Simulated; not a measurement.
N on monolayer 1H WS2, one in a 3x3 cell, energies for each (79.2 Å²). Energies are against ½ N2(g), without zero-point or thermal terms; each row is named by its start.

Computed with PBE (plane waves to 420 eV, PAW).

Set-up: 28 atoms; mesh 2x2x1; 0.01 eV smearing; dipole correction on; 1 atoms held, the rest relaxed; each run with such symmetry as its start has; spin-polarised, no spin-orbit, no U, no dispersion correction.

A negative adsorption energy means that the adsorbate is more stable on the surface than in its reference. Heights count from the host atoms within 0.3 Å of the top one.

```csv
starting site,E_ads (eV),height (Å),nearest host atom (Å),bonded to,change of the vacuum step (eV),lateral drift (Å),moment (μB)
top S,___,1.52,S 1.54,S,0.66,0.1,1.0
over W at depth 1.6 Å,4.91,0.76,S 1.57,S + W,___,0.7,1.0
hollow S-S-S (the adsorbate is not bonded to the surface),5.26,3.02,S 3.54,none within bonding distance,0.06,0.0,3.0
bridge S-S (span 3.2 Å),5.12,___,S 1.76,2 S,0.32,0.1,1.0
```

**Question.** Fill in the missing entries.

**Answer.** 
- top S, E_ads (eV): 3.99
- over W at depth 1.6 Å, change of the vacuum step (eV): 0.23
- bridge S-S (span 3.2 Å), height (Å): 1.16
